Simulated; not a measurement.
Subject: the energy of the reaction as written. Reaction: cell B → cell A. Negative: the products are lower in energy.

Cell A: a slab of Au (fcc, Fm-3m) cut along (100), 9 atoms, square cell of 2.94 Å (8.6 Å²), symmetry P4/mmm within 0.02 Å, 16.6 Å thick under 16 Å of vacuum, in-plane vectors held at the crystal's; planes from bottom to top: Au × 9; all atoms within 0.5 Å of the crystal's sites, in a cell too small to show a reconstruction; spin state with PBE: run without spin, k-point mesh 16×16×1.
```
Au
1.0
    2.94026     0.00000     0.00000
    0.00000     2.94026     0.00000
    0.00000     0.00000    32.63263
Au
9
Cartesian
  0.00000   0.00000   8.03864
  1.47013   1.47013  10.08589
  0.00000   0.00000  12.16332
  1.47013   1.47013  14.23978
  0.00000   0.00000  16.31632
  1.47013   1.47013  18.39285
  0.00000   0.00000  20.46931
  1.47013   1.47013  22.54674
  0.00000   0.00000  24.59399
```

Cell B: a slab of Au (fcc, Fm-3m) cut along (111), 9 atoms, hexagonal cell of 2.94 Å (7.5 Å²), symmetry P-3m1 within 0.02 Å, 19.2 Å thick under 16 Å of vacuum, in-plane vectors held at the crystal's; planes from bottom to top: Au × 9; all atoms within 0.5 Å of the crystal's sites, in a cell too small to show a reconstruction; spin state with PBE: run without spin, k-point mesh 18×18×1.
```yaml
crystal:
  lattice:
    - [2.94026, 0.00000, 0.00000]
    - [1.47013, 2.54634, 0.00000]
    - [0.00000, 0.00000, 35.20571]
  atoms:
    - { symbol: Au, position: [0.33333, 0.33333, 0.22726] }
    - { symbol: Au, position: [0.66667, 0.66667, 0.29618] }
    - { symbol: Au, position: [0.00000, 0.00000, 0.36394] }
    - { symbol: Au, position: [0.33333, 0.33333, 0.43194] }
    - { symbol: Au, position: [0.66667, 0.66667, 0.50000] }
    - { symbol: Au, position: [0.00000, 0.00000, 0.56806] }
    - { symbol: Au, position: [0.33333, 0.33333, 0.63606] }
    - { symbol: Au, position: [0.66667, 0.66667, 0.70382] }
    - { symbol: Au, position: [0.00000, 0.00000, 0.77274] }
```

Computed with an electronic-structure code (plane waves, PAW), its PAW set soft_1, cutoff 420 eV, 500 eV for r2SCAN. The structures are at rest with PBE, within the held lattices; other levels are single points on them. Neutral cells; Fermi-Dirac smearing of at most 0.10 eV in the solids, energies taken to zero width. The lattices are those relaxed with PBE, so at other levels the solids can be strained, which adds to the spread. A dispersion term (D3(BJ), or D4 for r2SCAN) was computed beside these levels and is taken off wherever the name lacks it. Space groups of crystals are read within 0.01 Å. Nuclei at rest; no vibrational terms. The structures are the rest points that the relaxations reached, not proven lowest. The runs are scalar-relativistic, without spin-orbit coupling. No correction for cell size. The cells' k-point meshes differ in density, so the last digit is unsettled.

Task: What is the computed value (r2SCAN)?

Result: 0.30 eV, for cell B → cell A.

Task: What do the other levels give, and how wide is the spread?

Result: 
```
Functional  value (eV)  less r2SCAN
----------  ----------  -----------
PBE               0.27        -0.03
```

The levels shown span only 0.03 eV, too little to tell them apart.

The program is a quantum-chemistry and plane-wave code.
